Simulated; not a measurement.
End structure of a constructed model of the (100) surface of 3C silicon carbide, Si-terminated, top plane replaced by bridging Te, 1x1 (bottom of the slab: dihydride, held):

```
CELL_PARAMETERS angstrom
      0.00000     3.09713     0.00000
     -3.09713     0.00000     0.00000
      0.00000     0.00000    25.00000
ATOMIC_POSITIONS crystal
  C  0.50000 0.00000 0.35210
  Si 0.50000 0.50000 0.39590
  C  0.00000 0.50000 0.43957
  Si 0.00000 0.00000 0.48347
  C  0.50000 0.00000 0.52722
  Si 0.50000 0.50000 0.57064
  C  0.00000 0.50000 0.61367
  Te 0.00000 0.00000 0.67775
  H  0.78029 0.00000 0.32316
  H  0.21971 0.00000 0.32316
```

Slab: 10 atoms, 8.8 Å thick at the start with caps and adatoms (thin: gaps and levels are the slab's own); k 9x9x1, smearing 0.025 eV, dipole-corrected; single point; on the structure that PBE left under its start's symmetry; no spin (no spin-polarised run to compare, though such a face may carry moments), no spin-orbit, no U. The slab shows no gap on its mesh. It is one candidate, not shown to be the stable structure of the face.

Question: What work function of the top face does the program with r2SCAN, at the PBE geometry give?

Answer: 3.35 eV
